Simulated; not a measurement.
Consider Ir in the fcc (Cu type) structure (space group Fm-3m, No. 225; a = 3.872 Å; relaxed with 0.1 eV smearing). Axes: x, y, z lie along the cube axes.

All numbers come from PBE, without spin-orbit coupling.

The change: the cell is stretched by 3.58 % along z with no lateral relaxation, atoms relaxed at fixed cell.

Predict the stress tensor and what it implies for the stiffness.

Stress of the strained cell less that of the base (GPa, compression positive):
```
   -7.1     0.0     0.0
    0.0    -7.1     0.0
    0.0     0.0   -18.4
```

Then −Δσ_ii/ε with ε = 0.0358 gives secant stiffness values (nonlinear terms included at this strain): C33 ≈ 515 GPa, C13 ≈ 198 GPa and C23 ≈ 198 GPa.

As a check, the harmonic strain energy −½ V₀ Δσ:ε is 30 meV/atom; the computed energy rise is 31 meV/atom.

No phonon test of stability was made. All final runs are without spin polarisation.
